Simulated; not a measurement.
The parent structure is BeSe in the zinc blende structure (space group F-43m, No. 216; a = 5.1289 Å). Axes: x, y, z lie along the cube axes.

All numbers come from Kohn–Sham DFT with the PBEsol functional, run with PAW and 420 eV plane waves, spin-orbit coupling left out.

Strains are applied to the cell and any free atomic positions relax; under biaxial strain the out-of-plane vector relaxes too.

One change was made to it. Results:

| quantity | base | after |
|---|---|---|
| energy relative to the base (free energy F) | 0 meV/atom | +5.7 meV/atom |
| shortest interatomic distance | 222.1 pm | 223.8 pm |

Question: Name the change that was made.
A) biaxial strain −1.00 %, plane normal [001], relaxed out of plane
B) biaxial strain −1.50 %, plane normal [001], relaxed out of plane
C) biaxial strain +1.00 %, plane normal [001], relaxed out of plane
D) biaxial strain −3.00 %, plane normal [001], relaxed out of plane
E) biaxial strain +2.00 %, plane normal [001], relaxed out of plane

Answer: E, biaxial strain +2.00 %, plane normal [001], relaxed out of plane. For comparison, the energy relative to the base in the other runs: biaxial strain −1.00 %, plane normal [001], relaxed out of plane gives +1.5 meV/atom; biaxial strain +1.00 %, plane normal [001], relaxed out of plane gives +1.5 meV/atom; biaxial strain −3.00 %, plane normal [001], relaxed out of plane gives +14 meV/atom; biaxial strain −1.50 %, plane normal [001], relaxed out of plane gives +3.5 meV/atom.

No phonon test of stability was made.
